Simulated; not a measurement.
The slab is Si(100) surface of dimers buckled in the p(2x2) pattern, one row of 4 dimers, 5 layers, bottom layer H-capped and fixed; cell 7.7 x 15.3 Å; about 6 Å thick over the host's atoms, 24 atoms held; the lower dihydride is canted and the layers over it are shifted sideways by a few tenths of an Å, alike in all states. Computed with PBE-D3(BJ) (plane waves to 420 eV, PAW). k mesh 2 x 1 x 1. The slab states were run without spin polarisation. A thicker slab, a larger cell or a denser mesh can move such energies by a tenth of an eV or more. Energies are static: no zero-point or thermal part.

Step: the adsorbed fragment of H2O loses a further H to the second nearest free site, starting from the product of an earlier step (H2O dissociates at its O-H bond, O on Si and H on Si (intradimer)). Start, atoms near the reaction:

| atom | x (Å) | y (Å) | z (Å) |
|---|---|---|---|
| Si(1) | 1.994 | 4.458 | 7.173 |
| Si(3) | 4.223 | 4.505 | 7.878 |
| Si(6) | 4.694 | 2.675 | 6.433 |
| Si(7) | 4.680 | 6.335 | 6.403 |
| Si(30) | 4.162 | 8.308 | 7.596 |
| O(a0) | 4.826 | 8.326 | 9.135 |
| H(a1) | 1.168 | 8.292 | 9.013 |
| H(a2) | 4.797 | 7.476 | 9.603 |

An image on its path:

```
atom    x (Å)  y (Å)  z (Å)
------  -----  -----  -----
Si(1)   1.940  4.487  7.159
Si(3)   4.199  4.582  7.742
Si(6)   4.745  2.673  6.479
Si(7)   4.628  6.354  6.203
Si(30)  4.120  8.082  7.688
O(a0)   4.625  7.332  9.107
H(a1)   1.066  8.229  9.003
H(a2)   4.608  6.302  8.982
```

Q: Which atoms feel the largest forces, and does the image come before the top or after it?

A: 
```tsv
atom	Fx	Fy	Fz (eV/Å)
H(a2)	0.10	1.40	0.22
Si(3)	-0.01	-0.29	0.04
O(a0)	-0.03	-0.28	-0.04
```
The image lies before the top, +0.54 eV over the start.
